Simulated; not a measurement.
Cell and atoms of liquid or glassy (it is in mid-quench) hafnia (Hf27O54): The frame is taken from the quench, at a set temperature of 2392 K (mean kinetic temperature of the ramp that ends there 2380 K), run with the CHGNet potential and a short-range wall. O atoms were pushed apart under 1.9 Å during the dynamics, to hinder bonds among them. The volume is set by the preparation, not predicted. It is a model cell: composition and starting density were chosen by hand, and all elements were melted together. The stretch lasted under a few ps.

```xyz
81
Lattice="10.2736 0.0000 0.0000 0.0000 10.2736 0.0000 0.0000 0.0000 10.2736" Properties=species:S:1:pos:R:3 pbc="T T T"
Hf     9.7394     0.1489     5.6834
Hf     3.8253     0.7477     3.2546
Hf     1.2044     5.7519     7.7095
Hf     2.4429     8.1935     1.8190
Hf     2.7541     0.3917     6.4023
Hf     6.2253     8.9085     5.8573
Hf     9.5556     3.9296     5.0753
Hf     5.6494     6.2817     0.0465
Hf     9.8492     9.6998     1.7531
Hf     4.8734     9.4763     9.2253
Hf     5.8316     2.6472     0.3225
Hf     6.0215     5.1690     4.9887
Hf     0.5548     2.5438     8.0406
Hf     0.3996     3.2632     1.9306
Hf     2.4105     1.3810     0.1416
Hf     7.3750     3.1857     7.4438
Hf     4.0027     3.3859     7.5057
Hf     4.1433     6.4916     7.1261
Hf     9.3420     6.7802     0.4910
Hf     7.3537     1.2714     3.4740
Hf     8.4693     0.0595     8.9049
Hf     1.2210     8.7499     8.8780
Hf     2.6004     5.3124     4.0164
Hf     8.8662     7.2011     4.1807
Hf     2.9237     4.5326     0.2473
Hf     6.0089     8.4198     2.2625
Hf     7.9794     6.5222     7.8457
O      5.0968     0.6362     0.1388
O      5.1934     7.1066     5.2739
O      2.5027     1.1805     8.3651
O      9.0698     1.8096     2.2483
O      2.5861    10.2103     4.6467
O      3.5026     2.0694     5.9457
O      7.6517     5.9412     9.6999
O      0.3565     1.0524     9.2598
O      2.4183     5.6519     6.2561
O      4.2442     9.3473     6.7546
O      4.6063     4.6286     6.2762
O      8.3758     7.7701     6.3457
O      3.7923     6.8604     1.0657
O      7.9621     5.3986     4.4589
O      7.6346     2.8942     9.5569
O      7.0461     4.8829     6.6428
O      5.8251     6.9391     8.3503
O      2.1242     4.4975     2.1544
O      4.3961     4.8279     3.8616
O      7.9479     0.1938     5.4303
O      8.7595     1.8942     7.2310
O      2.7410     1.9378     2.0564
O      4.0363     9.5665     1.9526
O      1.4633     9.9650     1.3785
O      7.0018     8.1784     4.1576
O      6.8392     9.3100     7.8757
O      9.4758     7.7885     2.3653
O      2.2259     6.9506     3.1224
O      5.2015     4.5865     0.9419
O     10.0732     9.4997     3.9598
O      9.7298     7.3190     8.4829
O      7.9773     2.8564     4.7854
O      0.7454     1.4148     6.2854
O      5.7287     0.3859     4.6207
O      9.6366     4.6866     7.3430
O      1.5076     9.1221     7.0273
O      1.1361     3.0466     0.0633
O      0.8978     3.3548     4.1263
O      5.9152     2.3794     2.3349
O      3.7123     2.8647     9.8828
O      2.8587     7.2439     8.2498
O      9.7589     4.8165     1.2760
O      1.9564     3.7864     7.7093
O      4.3737     4.8605     8.8640
O      0.0826     5.8108     4.8270
O      2.9165     9.2416     9.6363
O      6.9117     6.6787     1.7141
O      5.8331     8.4223     0.2192
O      8.7287     9.0333    10.2363
O      7.1194     9.9773     2.0276
O      0.6843     7.8342     0.7191
O      5.5368     2.3649     7.7959
O      9.4697     9.6282     7.5908
O      1.6455     5.4027     9.5365
```

Calculation: PBE, scalar-relativistic without spin-orbit coupling (plane waves to 420 eV, PAW). Sampling: the zone centre alone; Fermi-Dirac width 0.1 eV; no spin polarisation.

Problem. What static pressure (without the ions' kinetic part) does the frame have on this sampling and cutoff?

Solution. 4.07 GPa

Problem. Give the forces on the atoms.

Solution. 
```
atom     Fx     Fy     Fz
----  -----  -----  -----
Hf1    2.06  -3.33   1.73
Hf2   -0.10   1.25   2.72
Hf3   -2.21   0.19  -0.12
Hf4    2.16  -0.17  -3.77
Hf5    0.25  -0.15   4.05
Hf6    0.49   3.02   0.99
Hf7    1.54   3.52   0.96
Hf8    0.25  -0.21   0.43
Hf9   -1.73  -0.14   2.23
Hf10   0.70  -0.63  -3.27
Hf11  -0.72   1.07   0.88
Hf12  -1.20   2.03  -3.96
Hf13  -1.41  -2.29  -0.64
Hf14   0.03   1.00   1.12
Hf15  -0.73  -2.11  -1.68
Hf16  -1.15  -3.36   3.89
Hf17  -4.29  -3.83   0.75
Hf18   2.10   0.91   0.16
Hf19  -2.33  -2.82   1.28
Hf20  -1.30   0.28   0.13
Hf21  -2.24   2.62  -2.23
Hf22  -1.12   0.61  -2.67
Hf23  -3.30  -2.31   0.26
Hf24   0.41  -0.36   2.42
Hf25   2.64   1.00   3.64
Hf26   0.76  -0.03   0.23
Hf27  -0.61   0.12  -2.22
O28    0.37   2.89  -0.56
O29   -0.17  -1.41   1.90
O30    0.69   1.31   0.05
O31    1.09  -1.41   0.21
O32    0.66  -0.84  -7.44
O33    1.35   2.57  -0.65
O34    1.49  -0.16   0.49
O35   -2.00  -3.10   2.38
O36    1.23   1.08  -3.00
O37    2.70  -1.25   1.16
O38    1.58   1.41  -1.01
O39   -1.12  -0.78  -2.43
O40    0.18   0.03  -0.95
O41    0.19   0.24  -1.59
O42   -1.54  -0.46  -0.53
O43    1.11   2.14   2.21
O44   -0.12   0.27  -2.19
O45    0.01   0.19  -0.12
O46    1.46  -0.09  -0.77
O47   -3.84   0.36  -1.64
O48    1.45  -0.11   0.74
O49    0.46  -0.60   0.85
O50    0.58  -1.25   2.21
O51   -0.87   2.51   0.30
O52    0.86  -0.49  -2.24
O53   -0.53   1.70   1.43
O54   -1.77  -0.91  -0.31
O55   -0.52  -0.05   3.22
O56    0.09  -2.23  -0.56
O57   -0.39   0.00  -1.64
O58    2.44  -2.05   1.98
O59   -1.67  -1.11  -0.49
O60    1.63   3.21   0.97
O61   -1.75  -0.35  -2.39
O62   -0.12  -1.21  -0.26
O63   -0.87  -0.67   0.15
O64    1.10  -0.64   0.13
O65   -1.16   0.19  -1.10
O66    0.92  -1.78   0.44
O67    1.32  -2.17   0.25
O68   -3.24   0.26   0.86
O69   -0.75   1.76   0.06
O70    0.01   0.76  -0.19
O71   -0.26   3.09  -0.61
O72   -0.10   1.02  -0.36
O73    0.89   1.06   1.82
O74   -0.30   1.35   0.58
O75   -0.07  -0.81   0.22
O76    1.44  -0.85   2.64
O77    1.49   0.75   1.09
O78    2.62   0.22  -2.17
O79    4.41  -1.26   0.54
O80    1.27  -0.55  -0.76
O81   -2.84   2.35  -0.26
```
(forces in eV/Å)
